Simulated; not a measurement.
```
InP
1.0
    0.00000     2.84878     3.03743
    2.84878     0.00000     3.03743
    2.84878     2.84878     0.00000
In P
1 1
Direct
  0.00000   0.00000   0.00000
  0.25000   0.25000   0.25000
```

Computed with PBE with spin-orbit coupling, rigid bands (plane waves, PAW). Condition of this run: biaxial stress in (001) of 3 GPa (compression positive) (the target of the relaxation). How the cell was made: cell and atoms relaxed with PBEsol, then loaded as said.

**Question.** What conductivity effective mass do dilute electrons have at 300 K?

**Answer.** 0.068 (x), 0.068 (y), 0.084 (z) mₑ.

**Question.** Predict the hole conductivity mass (n e² τ/σ) at 300 K, by direction if it differs.

**Answer.** 0.35 (x), 0.35 (y), 0.50 (z) mₑ.

**Question.** And the band gap?

**Answer.** 0.67 eV at this level; semilocal functionals usually fall short of the measured gap.

Rigid bands, one relaxation time for all states, no polarons. Geometry: cell and atoms relaxed with PBEsol.
